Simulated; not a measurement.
## How the band gap of antifluorite Li2Se moves with the method

No measured value is used here.

```tsv
level (code)	value (eV)	cell (Å³/atom)
LDA+SOC	2.68 (indirect)	18.02
RPBE	3.13 (indirect)	18.02
PBE-D4	2.95	17.42
r²SCAN+SOC	3.36 (indirect)	18.02
HSE06+SOC	3.68 (indirect)	18.02
PBE0	4.49 (indirect)	18.02
Hartree–Fock	9.54 (indirect)	18.02
G0W0@PBEsol+SOC	4.46	18.02
```

Computed values are for a static lattice. Levels without +SOC have no spin–orbit coupling; where heavier elements are present it shifts gaps, mostly down, and can invert bands.  PBE-D4: the gap is read on the k mesh or supercell of the run alone and can be too large. G0W0@PBEsol+SOC: spin–orbit coupling enters as the shift of the gap found with a semilocal functional. Values are at the measured cell; PBE-D4 at the level's own relaxed cell. Cutoffs and k meshes differ between the levels. The program's density-functional and Hartree–Fock values are scalar-relativistic unless marked +SOC, with PAW data made under PBE.

The program is a quantum-chemistry and plane-wave code.
